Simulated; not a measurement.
Cell and atoms of amorphous B12Te40:

```xyz
52
Lattice="11.4052 0.0000 0.0000 0.0000 11.4052 0.0000 0.0000 0.0000 11.4052" Properties=species:S:1:pos:R:3 pbc="T T T"
B      6.0625     1.5840     7.2788
B      7.7530     1.2118     7.9629
B      9.0406     9.9220     1.9340
B      7.4651     5.4169    11.3709
B     10.5480     9.6380     1.2573
B      7.4103     1.2343     6.2525
B      0.0240     8.0787     8.1196
B      6.2039     2.6113     5.8610
B      8.0791     6.7013     3.2123
B      2.8113     4.4756     1.6152
B      3.2567     0.5958     5.3813
B      1.6799     1.2227     5.6390
Te     4.4582     3.1331     0.8947
Te     8.9246     3.7230    10.9480
Te     4.1416    10.4790     0.0511
Te     0.9986     7.2954     6.2390
Te     3.1200     6.6614     1.0390
Te     8.3780     7.4467    10.8105
Te     8.4430     0.6545     1.5510
Te     8.4131     2.7758     5.0041
Te     4.6042     2.2022     4.3118
Te     3.6584     7.5790     7.3699
Te    11.1252     0.0464     0.0706
Te     5.9214     8.2473     9.3526
Te     7.2608     4.8994     2.1881
Te     5.8314     0.0562     2.7827
Te     5.6266     4.7216     6.5968
Te     4.5127    11.3445     7.2006
Te     8.3830    10.8320     9.1579
Te     1.5885     8.4907     9.6521
Te     6.1758     2.3059     9.3995
Te     0.6325     0.6671     7.5838
Te    10.2850     9.8424     7.2012
Te     0.7732     3.6451     1.2801
Te     2.9144     5.3820     3.6773
Te     5.3375     5.5068    10.4859
Te     7.6524     6.5283     5.4335
Te     2.9565     4.0606     8.1947
Te    10.7570     9.7040     3.6043
Te     0.0942     1.2879     3.9363
Te     0.3993     4.4818     9.9829
Te     7.0907    10.6299     5.2994
Te     2.9645    10.0915     4.1013
Te    10.3274     6.7204     3.3448
Te    11.3828     7.6542     0.5747
Te     7.2681     8.5371     2.1364
Te     2.2058     0.8545     1.3626
Te     1.3820     3.5208     5.8908
Te     9.0116     3.1224     8.1043
Te     4.9235     8.1538     4.7874
Te     9.8328     6.5368     8.3553
Te     3.3238     1.2583     9.6413
```

Calculation: PBE, scalar-relativistic without spin-orbit coupling, PAW (unnamed code default set, large-core Te) (plane waves to 420 eV).

A CHGNet melt-quench gave the starting glass, which DFT then relaxed. The hot cell started wider than the set density and was brought back towards it in steps. It is the lowest in DFT energy of 2 quenches. It is a model cell: composition and starting density were chosen by hand, and all elements were melted together. No dispersion term was used. A short ab initio anneal came between quench and relaxation. Its density started from a set value of 5.86 and ended at 5.86 g/cm³. The quench (nominally 120 K/ps over its main leg) was far faster than any real one, so the model tends to hold more defects than a real film. One small periodic cell is one sample of the glass; other quenches scatter about these values. The volume was held where the preparation left it, at a PBE pressure of 1.4 GPa. Stress components on the final sampling reach 1.7 GPa. On a 2×2×2 Γ-centred mesh force components of up to 0.21 eV/Å stay, since the relaxation ran on one k-point at (1/4, 1/4, 1/4).

Neighbours within B-B 2.08 Å, B-Te 2.58 Å, Te-Te 3.31 Å count as bonded.

### Question
Give the coordination numbers, mean bond lengths and angles.

### Answer

```json
{
  "Mean coordination of B": "4.33 (8 with 4, 4 with 5)",
  "Mean coordination of Te": "3.20 (6 with 2, 21 with 3, 12 with 4, 1 with 5)",
  "Mean Te-Te bond": "3.057 Å (spread 0.136 Å, 45 counted)",
  "Mean B-Te bond": "2.283 Å (spread 0.047 Å, 38 counted)",
  "Mean B-B bond": "1.765 Å (spread 0.068 Å, 7 counted)",
  "Bond angle at B": "mean 105.4°, spread 19.1°",
  "Bond angle at Te": "mean 100.7°, spread 29.4°"
}
```
